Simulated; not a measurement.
Terminations of the (111) surface of fcc Ir, measured from the surface 'clean 1x1'. Atoms come from or go to: Al: fcc Al, Fe: bcc Fe, ferromagnetic, Ir: fcc Ir, Mo: bcc Mo, Nb: bcc Nb, Pd: fcc Pd, Pt: fcc Pt, Rh: fcc Rh, S: ⅛ S8(g), Te: trigonal Te, Zn: hcp Zn. ΔE is the energy of forming the row's surface from that one (negative: more stable at these reservoirs); the vacuum level's shift is aligned on the shared bottom. No zero-point or thermal terms. These are constructed structures in small cells; real faces may alloy, dewet or reconstruct in larger ones, and not all known structures of the face are among them. Slabs of about 11 Å, Fermi-Dirac smearing of 0.1 eV. Bottom of the slabs: a bare face, its two planes held. Relaxed from the named starts with such symmetry as they have, on meshes of like density; energies extrapolated to zero smearing; spin only where a row says so; no spin-orbit coupling, no U. Brackets mark spin-polarised runs, whose order is one that fits the cell. A dash marks a value that is undefined for that row (no clear gap, or no work function of a gapped slab) or was not read reliably on its mesh.

Method: PBE (plane waves to 420 eV, PAW).

```json
[
 {"surface": "(√3x√3)R30° surface alloy, Al on one Ir site of the top plane", "atoms added per 1x1": "+0.333 Al, -0.333 Ir", "ΔE per 1x1 (eV)": "?", "shift of the vacuum level (eV)": "-0.39", "work function (eV)": "5.12"},
 {"surface": "(√3x√3)R30° surface alloy, Pt on one Ir site of the top plane", "atoms added per 1x1": "-0.333 Ir, +0.333 Pt", "ΔE per 1x1 (eV)": "-0.12", "shift of the vacuum level (eV)": "0.01", "work function (eV)": "5.51"},
 {"surface": "(√3x√3)R30° layer of S, one a cell, on the site that continues the host's stacking", "atoms added per 1x1": "+0.333 S", "ΔE per 1x1 (eV)": "-0.76", "shift of the vacuum level (eV)": "-0.52", "work function (eV)": "4.98"},
 {"surface": "a layer of Mo in place of the second plane", "atoms added per 1x1": "-1 Ir, +1 Mo", "ΔE per 1x1 (eV)": "-0.77", "shift of the vacuum level (eV)": "-0.61", "work function (eV)": "4.86"},
 {"surface": "p(2x2) layer of Te, one a cell, on the site that continues the host's stacking", "atoms added per 1x1": "+0.25 Te", "ΔE per 1x1 (eV)": "?", "shift of the vacuum level (eV)": "-1.31", "work function (eV)": "4.19"},
 {"surface": "a layer of Pd in place of the third plane", "atoms added per 1x1": "-1 Ir, +1 Pd", "ΔE per 1x1 (eV)": "0.21", "shift of the vacuum level (eV)": "0.08", "work function (eV)": "5.52"},
 {"surface": "a layer of Zn in place of the third plane", "atoms added per 1x1": "-1 Ir, +1 Zn", "ΔE per 1x1 (eV)": "?", "shift of the vacuum level (eV)": "0.15", "work function (eV)": "5.60"},
 {"surface": "a pseudomorphic layer of Nb in the other hollow", "atoms added per 1x1": "+1 Nb", "ΔE per 1x1 (eV)": "-0.13", "shift of the vacuum level (eV)": "-0.50", "work function (eV)": "5.01"},
 {"surface": "a layer of Rh in place of the second plane", "atoms added per 1x1": "-1 Ir, +1 Rh", "ΔE per 1x1 (eV)": "?", "shift of the vacuum level (eV)": "0.00", "work function (eV)": "5.50"},
 {"surface": "a layer of Fe in place of the second plane [spin, 2.9 μB a cell]", "atoms added per 1x1": "+1 Fe, -1 Ir", "ΔE per 1x1 (eV)": "-0.31", "shift of the vacuum level (eV)": "-0.20", "work function (eV)": "5.28"},
 {"surface": "(√3x√3)R30°, one Ir adatom", "atoms added per 1x1": "+0.333 Ir", "ΔE per 1x1 (eV)": "0.66", "shift of the vacuum level (eV)": "-1.42", "work function (eV)": "4.07"},
 {"surface": "a pseudomorphic layer of Mo in the host's stacking", "atoms added per 1x1": "+1 Mo", "ΔE per 1x1 (eV)": "0.09", "shift of the vacuum level (eV)": "-0.40", "work function (eV)": "5.12"}
]
```

### Question
Fill in the missing entries.

### Answer

- (√3x√3)R30° surface alloy, Al on one Ir site of the top plane, ΔE per 1x1 (eV): -0.56
- p(2x2) layer of Te, one a cell, on the site that continues the host's stacking, ΔE per 1x1 (eV): -0.52
- a layer of Zn in place of the third plane, ΔE per 1x1 (eV): -0.10
- a layer of Rh in place of the second plane, ΔE per 1x1 (eV): -0.06
